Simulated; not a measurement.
A bare wurtzite InN nanowire along [0001], 12 atoms a period, stretched and compressed along its axis from its relaxed period of 5.638 Å, atoms relaxed at each length.

Level of theory: PBE (plane waves to 420 eV, PAW). Mesh 1×1×6. No spin polarisation, so a magnetic state wasn't tested. One-dimensional cell, images about 11 Å apart. An idealised model, cut from the bulk lattice. It keeps the symmetry and period of its start, so it need not be a minimum against all distortions. Values not marked SOC lack spin–orbit coupling. Buckling under compression is shut out by symmetry and the short period. Energies are free energies at a Fermi–Dirac width of 0.02 eV, from the unstrained cell.

| strain (%) | energy (meV a period) | axial force (nN) | PBE gap (eV) |
|---|---|---|---|
| -3.0 | +28 | -0.48 | 0.71 |
| -1.5 | (withheld) | (withheld) | (withheld) |
| 0.0 | 0 | -0.01 | 0.71 |
| +1.5 | (withheld) | (withheld) | (withheld) |
| +3.0 | +45 | +0.88 | 0.66 |
| +6.0 | +195 | +1.98 | 0.57 |

### Question
Complete the blanks.

### Answer

- +1.5, energy (meV a period): +11
- +1.5, axial force (nN): +0.42
- +1.5, PBE gap (eV): 0.68
- -1.5, energy (meV a period): +8
- -1.5, axial force (nN): -0.28
- -1.5, PBE gap (eV): 0.71
